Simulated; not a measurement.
3 layers of AlN-ML, started at parallel, no shift (facing Al atop Al and N atop N, which symmetry holds and which is mostly a maximum against sliding; AlN-ML a predicted or substrate-bound sheet, here free)

The numbers are results of PBE+D3(BJ) (plane waves to 420 eV, PAW), not measurements. Spin–orbit coupling is left out; PBE gaps are too small against experiment. Its k-point mesh 12×12×1, Fermi–Dirac width 0.01 eV. A dipole correction is on.

gap between facing atomic planes: 3.90, 3.90 Å
step of the vacuum level across the stack (top less bottom): 0.00 eV
PBE gap over the mesh and listed points off it: 2.05 eV, indirect (lowest direct gap 2.99 eV)
valence and conduction edges under the vacuum level of the lower face: 5.14 and 3.09 eV

```yaml
crystal:
  lattice:
    - [3.12142, 0.00000, 0.00000]
    - [-1.56071, 2.70323, 0.00000]
    - [0.00000, 0.00000, 24.70000]
  atoms:
    - { symbol: Al, position: [0.33333, 0.66667, 0.34207] }
    - { symbol: N, position: [0.66667, 0.33333, 0.34172] }
    - { symbol: Al, position: [0.33333, 0.66667, 0.50002] }
    - { symbol: N, position: [0.66667, 0.33333, 0.50001] }
    - { symbol: Al, position: [0.33333, 0.66667, 0.65792] }
    - { symbol: N, position: [0.66667, 0.33333, 0.65826] }
```
